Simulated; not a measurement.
Pressure series in ZnNi3N

Consider ZnNi$_{3}$N in the anti-perovskite structure (space group Pm-3m, No. 221; a = 3.710 Å; non-magnetic; a cell from a computed database, its experimental status unchecked).

Cell and atoms are relaxed at each pressure.

Computed with Kohn–Sham DFT with the PBEsol functional, run with PAW and 420 eV plane waves, spin-orbit coupling left out.

Notes on the quantities. enthalpy: H = E + PV relative to the base's energy.

```
case              volume per atom       enthalpy
----------------  ---------------  -------------
base                     10.22 Å³              –
pressure −2 GPa          10.31 Å³  -0.13 eV/atom
pressure −1 GPa          10.26 Å³  -0.06 eV/atom
pressure 0.3 GPa         10.20 Å³  +0.02 eV/atom
pressure 0.7 GPa         10.18 Å³  +0.04 eV/atom
pressure 1.5 GPa         10.15 Å³  +0.10 eV/atom
pressure 3 GPa           10.08 Å³  +0.19 eV/atom
pressure 5 GPa           10.00 Å³  +0.32 eV/atom
pressure 7.5 GPa          9.90 Å³  +0.47 eV/atom
pressure 10 GPa           9.81 Å³  +0.62 eV/atom
```

Load acts through the strain it causes; cell and atoms are relaxed under it. No phonon test of stability was made. No other phases were tried under pressure. Seeded moments were not kept for the base. All final runs are without spin polarisation. An odd electron count without spin: ZnNi3N.
